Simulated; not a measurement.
TlCl: strain along the normal

TlCl (CsCl type, Pm-3m, 26.775 Å³/atom at rest) under an equal strain ε in the (111) plane with the normal axis free, as in a coherent film. PBEsol in a plane-wave DFT program (PAW, default set), 420 eV, 9×9×9 Γ-centred mesh, Fermi-Dirac smearing 0.05 eV; ions are relaxed within the symmetry of each cell.

Here s stands for strain and y for normal strain.

```
strain (%)  normal strain (%)
----------  -----------------
-1.25                    1.44
-0.83                    0.90
-0.42                    0.43
0.00                     0.00
0.42                    -0.43
0.83                    -0.82
1.25                    -1.19
2.50                        ?
```

Taking a straight line for y over the 7 complete rows: Means: s 0, y 0.047. About the means, the sum of products is -5.0763 and the sum of squares of s is 4.8556; the slope is their ratio. Least squares gives y = 0.047 - 1.0455·s. Residuals (row less fit): 0.086, -0.015, -0.056, -0.047, -0.038, 0.001, 0.070; standard error 0.062 (degrees of freedom: 5). The slope, -1.05 ± 0.03, is the elastic response of the normal axis.

What does the fit predict for y at s = 2.50, and how far is the calculated value from it?

y = 0.047 - 1.0455 × 2.50 = -2.567%. The calculation gives -2.13%, 0.437% above the prediction (12.2 % of the range of y in the table). The row lies outside the fitted rows, so this is an extrapolation. From the scatter of the fitted rows alone, a prediction at this place has a standard error of 0.097%, so the miss is 4.5 times that.

One order more, fitted to all 13 runs of the series, follows each within 0.05, so the miss is the next term of a smooth law. The primitive cell can neither tilt nor turn polar against its symmetry, as such crystals can under strain. Rows are the converged runs of the series near zero and its far end; series whose fitted rows scatter by over a few per cent of the range, as at a crossing or softening among them, aren't shown in this form. Most that stay on the fit to the last digits aren't either.
